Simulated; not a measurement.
# ZrN: response to strain

Start from ZrN in the rock salt structure (space group Fm-3m, No. 225; a = 4.552 Å). Axes: x, y, z lie along the cube axes.

Strains are applied to the cell and any free atomic positions relax; under biaxial strain the out-of-plane vector relaxes too.

The values are results of PBEsol, no SOC, not measurements.

Candidates:
(a) isotropic strain +1.47 %
(b) biaxial strain +0.84 %, plane normal [001], relaxed out of plane
(c) uniaxial strain ε_zz = +4.32 %
(d) isotropic strain −4.79 %
(e) strain tensor (xx, yy, zz, yz, xz, xy) = (−0.52, +0.13, +2.65, +0.27, +1.48, +0.25) %

Notes on the quantities. energy relative to the base: free energy F.

Order them by energy relative to the base, lowest first.

(b) biaxial strain +0.84 %, plane normal [001], relaxed out of plane (+3.2 meV/atom), (e) strain tensor (xx, yy, zz, yz, xz, xy) = (−0.52, +0.13, +2.65, +0.27, +1.48, +0.25) % (+17 meV/atom), (a) isotropic strain +1.47 % (+18 meV/atom), (c) uniaxial strain ε_zz = +4.32 % (+34 meV/atom), (d) isotropic strain −4.79 % (+0.240 eV/atom)

Without a gap, meshes like the base's 18×18×18 leave anisotropic stresses uncertain by several tenths of a GPa, and small strain energies with them. No phonon test of stability was made. All final runs are without spin polarisation. An odd electron count without spin: ZrN.
